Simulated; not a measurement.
H on the 1x1 (100) surface of LaB6 (cut with top plane La), one in a 2x2 cell, energies for each (69.1 Å²). Energies are against ½ H2(g), without zero-point or thermal terms; each row is named by its start.

All values below come from PBE (plane waves to 420 eV, PAW).

**Question.** Which site binds most strongly?
A. top La
B. hollow B-B-La-La
C. top B

**Answer.** C, top B. Adsorption energies: top B -0.48 eV; hollow B-B-La-La -0.08 eV; top La 0.23 eV.
